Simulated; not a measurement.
MoSe2, pressure series

The parent structure is MoSe₂ in the 2H-MoS2 type structure (space group P6_3/mmc, No. 194; layered, stacked along the Cartesian z axis).

```yaml
crystal:
  lattice:
    - [3.30492, 0.00000, 0.00000]
    - [-1.65246, 2.86214, 0.00000]
    - [0.00000, 0.00000, 13.09141]
  atoms:
    - { symbol: Mo, position: [0.33333, 0.66667, 0.25000] }
    - { symbol: Mo, position: [0.66667, 0.33333, 0.75000] }
    - { symbol: Se, position: [0.33333, 0.66667, 0.62343] }
    - { symbol: Se, position: [0.66667, 0.33333, 0.12343] }
    - { symbol: Se, position: [0.66667, 0.33333, 0.37657] }
    - { symbol: Se, position: [0.33333, 0.66667, 0.87657] }
```

Cell and atoms are relaxed at each pressure.

Calculations: r2SCAN+rVV10/PAW, no spin-orbit coupling, earlier PAW set.

Two rows of this table had their results exchanged by mistake.

| pressure | volume per atom (Å³) | shortest distance (Å) | band gap |
|---|---|---|---|
| pressure −1 GPa | 13.45 | 2.379 | zero |
| pressure 3 GPa | 19.49 | 2.515 | 0.79 eV |
| pressure 7 GPa | 18.57 | 2.502 | 0.63 eV |
| pressure 15 GPa | 17.34 | 2.479 | 0.39 eV |
| pressure 30 GPa | 15.86 | 2.445 | zero |
| pressure 50 GPa | 14.55 | 2.411 | zero |
| pressure 75 GPa | 21.32 | 2.531 | 1.10 eV |
| pressure 100 GPa | 12.63 | 2.353 | zero |

**Question.** Which two?

**Answer.** The rows for pressure −1 GPa and pressure 75 GPa: the volume has to fall steadily with pressure, so 21.32 Å³ belongs to pressure −1 GPa and 13.45 Å³ to pressure 75 GPa.

The mesh was chosen for an insulator and is coarse for the gapless case. Load acts through the strain it causes; cell and atoms are relaxed under it. No phonon test of stability was made. No other phases were tried under pressure. The final runs are not spin-polarised. Gaps under 0.05 eV, about the width of the smearing, are given as zero. A zero or small gap of MoSe2 under pressure 30 GPa and MoSe2 under pressure 50 GPa can be the functional's error rather than a property of the material.
